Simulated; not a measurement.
A 160-atom cell of Mg on the Ga site in beta Ga2O3, charge −1, off equilibrium (a step of a relaxation). These are PBE, PAW (plane waves to 420 eV) values and carry that method's errors. Γ-point k-points, no spin polarisation. The relaxation began from host sites, with small random moves. Other starts of this defect can end lower.

```
160
Lattice="12.455 0.000 0.002 0.000 12.334 0.000 -2.785 0.000 11.420" Properties=species:S:1:pos:R:3 pbc="T T T"
Ga     0.027    -0.012     4.526
Mg     1.528     1.540     1.786
Ga     3.284     0.008     3.906
Ga     4.806     1.539     1.199
Ga     6.229     1.539     4.536
Ga     7.757    -0.003     1.799
Ga     9.534     1.539     3.912
Ga    11.041     0.012     1.169
O     -0.978     1.539     4.256
O      1.943    -0.074     0.590
O      1.392    -0.077     3.256
O      3.524     1.539     2.554
O      2.932     1.538     5.107
O      5.823    -0.007     1.459
O      5.241    -0.009     4.259
O      8.113     1.538     0.625
O      7.601     1.538     3.227
O      9.669    -0.013     2.491
O      9.178    -0.001     5.088
O     11.997     1.540     1.454
Ga    -1.369    -0.014    10.266
Ga     0.145     1.539     7.505
Ga     1.905    -0.001     9.633
Ga     3.433     1.539     6.887
Ga     4.854     1.539    10.249
Ga     6.376     0.000     7.505
Ga     8.144     1.539     9.636
Ga     9.660    -0.003     6.882
O     -2.367     1.539     9.953
O      0.481    -0.003     6.333
O     -0.009    -0.004     8.930
O      2.068     1.538     8.202
O      1.579     1.538    10.806
O      4.433    -0.002     7.187
O      3.856    -0.002     9.953
O      6.718     1.539     6.332
O      6.219     1.539     8.934
O      8.292    -0.002     8.192
O      7.774    -0.012    10.788
O     10.654     1.538     7.182
Ga     0.030     3.089     4.525
Ga     1.541     4.600     1.782
Ga     3.282     3.069     3.906
Ga     4.817     4.623     1.172
Ga     6.234     4.624     4.543
Ga     7.758     3.081     1.798
Ga     9.523     4.621     3.917
Ga    11.041     3.067     1.169
O     -0.996     4.625     4.250
O      1.942     3.153     0.589
O      1.393     3.153     3.254
O      3.470     4.644     2.490
O      2.974     4.628     5.093
O      5.824     3.084     1.459
O      5.241     3.086     4.260
O      8.112     4.624     0.624
O      7.600     4.628     3.229
O      9.669     3.090     2.491
O      9.178     3.078     5.089
O     12.036     4.619     1.461
Ga    -1.370     3.093    10.265
Ga     0.148     4.617     7.503
Ga     1.905     3.079     9.633
Ga     3.439     4.623     6.881
Ga     4.851     4.622    10.249
Ga     6.376     3.078     7.505
Ga     8.134     4.624     9.626
Ga     9.660     3.080     6.882
O     -2.384     4.628     9.929
O      0.481     3.080     6.333
O     -0.009     3.082     8.930
O      2.069     4.626     8.191
O      1.587     4.631    10.789
O      4.433     3.080     7.188
O      3.856     3.080     9.953
O      6.722     4.623     6.337
O      6.215     4.626     8.933
O      8.293     3.080     8.192
O      7.775     3.091    10.787
O     10.657     4.623     7.172
Ga     0.014     6.162     4.532
Ga     1.530     7.706     1.802
Ga     3.299     6.159     3.910
Ga     4.822     7.706     1.171
Ga     6.244     7.706     4.540
Ga     7.762     6.164     1.795
Ga     9.525     7.705     3.915
Ga    11.046     6.160     1.173
O     -0.991     7.705     4.248
O      1.870     6.176     0.625
O      1.378     6.178     3.225
O      3.462     7.706     2.484
O      2.961     7.705     5.085
O      5.824     6.165     1.460
O      5.247     6.169     4.244
O      8.111     7.705     0.623
O      7.606     7.705     3.225
O      9.678     6.165     2.487
O      9.175     6.165     5.089
O     12.035     7.706     1.470
Ga    -1.382     6.162    10.252
Ga     0.145     7.706     7.503
Ga     1.914     6.165     9.617
Ga     3.436     7.706     6.876
Ga     4.855     7.706    10.248
Ga     6.375     6.164     7.504
Ga     8.136     7.706     9.628
Ga     9.659     6.164     6.883
O     -2.378     7.706     9.947
O      0.486     6.164     6.332
O     -0.012     6.165     8.936
O      2.067     7.705     8.190
O      1.571     7.705    10.791
O      4.434     6.167     7.183
O      3.858     6.166     9.950
O      6.722     7.706     6.335
O      6.220     7.706     8.935
O      8.291     6.167     8.193
O      7.785     6.167    10.796
O     10.656     7.706     7.176
Ga     0.013     9.248     4.532
Ga     1.541    10.812     1.781
Ga     3.299     9.252     3.911
Ga     4.816    10.789     1.173
Ga     6.236    10.787     4.543
Ga     7.762     9.248     1.794
Ga     9.523    10.790     3.916
Ga    11.047     9.252     1.173
O     -0.996    10.785     4.249
O      1.869     9.236     0.626
O      1.377     9.233     3.226
O      3.471    10.767     2.492
O      2.974    10.783     5.094
O      5.824     9.246     1.461
O      5.248     9.243     4.244
O      8.112    10.788     0.623
O      7.600    10.784     3.228
O      9.678     9.246     2.486
O      9.174     9.245     5.088
O     12.035    10.793     1.461
Ga    -1.381     9.251    10.252
Ga     0.148    10.793     7.503
Ga     1.913     9.247     9.619
Ga     3.440    10.788     6.883
Ga     4.850    10.790    10.248
Ga     6.375     9.247     7.505
Ga     8.134    10.788     9.626
Ga     9.658     9.247     6.882
O     -2.383    10.784     9.930
O      0.487     9.247     6.332
O     -0.011     9.246     8.935
O      2.069    10.786     8.192
O      1.587    10.781    10.789
O      4.435     9.244     7.184
O      3.858     9.245     9.951
O      6.721    10.787     6.337
O      6.215    10.786     8.933
O      8.291     9.245     8.193
O      7.785     9.245    10.796
O     10.657    10.787     7.173
```

Question: Which atoms (counted from 1) feel the largest forces, and how much energy is released by the end of this relaxation?

Answer: 
| atom | Fx | Fy | Fz | size (eV/Å) |
|---|---|---|---|---|
| Mg2 | 0.19 | -0.01 | 0.09 | 0.21 |
| O12 | -0.18 | 0.00 | -0.06 | 0.18 |
Relaxation lowers the energy by 0.007 eV.
